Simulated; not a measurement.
System: interstitial C in diamond (charge state +2). The step: several atoms move together, C the farthest; the atom moves 1.32 Å along (0.25, -0.11, 0.25) of the unit cell; the moving atom starts with neighbours C at 1.29, 2 C at 1.41, 2 C at 2.18 Å and ends with C at 1.29, 2 C at 1.41, 2 C at 2.18 Å. A PBE band (plane-wave PAW, a 2×2×2 k-point mesh shifted by half a step, 64 host sites, 187 SCF runs with any check of the saddle's order, static, no finite-size correction) gives a forward barrier of 1.51 eV. The saddle point's order was not checked, and it lies on a symmetry element of the cell, where a band can be held. The host's phase is taken as given; its stability against other phases was not computed. The charge state is imposed; whether it is stable for some Fermi level was not computed. Sites that were not tried may lie lower.

Single points at the band's start and saddle point can refine it. Rough cost of one point, in units of the band's mean SCF on the same machine:

| Level | Cost of one point |
|---|---|
| PBE, a 3×3×3 k-point mesh shifted by half a step | about 5 |
| r2SCAN at 500 eV, a 2×2×2 k-point mesh shifted by half a step | about 4 |

**Question.** Which of these move the barrier by more than 0.1 eV, and how far does each move it?

**Answer.** Not one does. PBE, a 3×3×3 k-point mesh shifted by half a step: -0.02 eV; r2SCAN at 500 eV, a 2×2×2 k-point mesh shifted by half a step: +0.05 eV. Each functional is compared with PBE at the same k-points.

The program is a quantum-chemistry and plane-wave code.
